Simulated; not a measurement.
# MgO2H2 (P-3m1, No. 164)

These are G0W0@PBEsol (unnamed code hard PAW, contour deformation, complete-basis limit) values and carry that method's errors.

Numerical settings: largest k mesh 12×12×6 (not extrapolated in the mesh).

Cell: measured lattice: a = b = 3.1420 Å, c = 4.7660 Å, α = β = 90.00°, γ = 120.00°.

```json
{
 "band_gap": "7.36 eV (direct)"
}
```

Note: cell and atoms aren't relaxed at this level; the gap holds a correction of +0.51 eV to the complete basis.

Static lattice: no zero-point or thermal effects.

The result took about 7 core-hours (a rough figure).
